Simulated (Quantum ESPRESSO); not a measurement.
# Convergence test for In11S16 (P-4m2, 27 atoms in the cell)

```
CELL_PARAMETERS angstrom
      7.83480     0.00000     0.00000
      0.00000     7.83480     0.00000
      0.00000     0.00000    11.09686
ATOMIC_POSITIONS crystal
  In 0.74710 0.50000 0.86606
  In 0.50000 0.25290 0.13394
  In 0.25290 0.50000 0.86606
  In 0.50000 0.74710 0.13394
  In 0.26820 0.00000 0.37758
  In 0.00000 0.73180 0.62242
  In 0.73180 0.00000 0.37758
  In 0.00000 0.26820 0.62242
  In 0.00000 0.00000 0.00000
  In 0.50000 0.00000 0.74446
  In 0.00000 0.50000 0.25554
  S  0.73647 0.00000 0.13009
  S  0.00000 0.26353 0.86991
  S  0.26353 0.00000 0.13009
  S  0.00000 0.73647 0.86991
  S  0.23906 0.50000 0.63424
  S  0.50000 0.76094 0.36576
  S  0.76094 0.50000 0.63424
  S  0.50000 0.23906 0.36576
  S  0.26307 0.50000 0.11228
  S  0.50000 0.73693 0.88772
  S  0.73693 0.50000 0.11228
  S  0.50000 0.26307 0.88772
  S  0.77376 0.00000 0.61825
  S  0.00000 0.22624 0.38175
  S  0.22624 0.00000 0.61825
  S  0.00000 0.77376 0.38175
```

Computed with LDA (PZ), GBRV 1.5 ultrasoft (LDA) pseudopotentials (plane waves; Quantum ESPRESSO).

The starting cell comes from a database of computed structures (which also holds hypothetical and non-ambient phases and stackings), without a prior relaxation at this level. Its lattice was rescaled by a random factor within 2.5 % of one. In the base run, with a pressure of about -6 GPa the cell is away from its equilibrium volume at this level.

Held fixed: ecutwfc = 40 Ry; ecutrho = 200 Ry; occupations = smearing; smearing = cold; degauss = 0.019992 Ry; potentials = {In: in_lda_v1.4.uspp.F.UPF, S: s_lda_v1.4.uspp.F.UPF}; conv_thr = 1e-10 Ry; mixing_beta = 0.5.

ΔF is the free energy per atom less that of the last row (automatic 3 3 2 0 0 0).

| K_POINTS | ΔF (meV/atom) | pressure (GPa) | largest force (eV/Å) | k-points | plane waves |
|---|---|---|---|---|---|
| automatic 1 1 1 0 0 0 | 237.7 | -4.00 | 1.159 | 1 | 19611 |
| automatic 2 2 1 0 0 0 | -7.5 | -6.33 | 0.625 | 3 | 19658 |
| automatic 2 2 2 0 0 0 | 4.2 | -6.25 | 0.628 | 6 | 19658 |
| automatic 3 3 2 0 0 0 | 0.00 | -6.22 | 0.643 | 6 | 19662 |

Largest force within 0.02 eV/Å of the last row: from K_POINTS = automatic 2 2 1 0 0 0 on; the one before it is off by 0.52 eV/Å. The last row gives 0.643 eV/Å at this level of theory and with the other settings as held. It still moves between the last two meshes (0.628 to 0.643 eV/Å), and no denser mesh was run, so convergence isn't shown. All runs were made without spin polarisation.
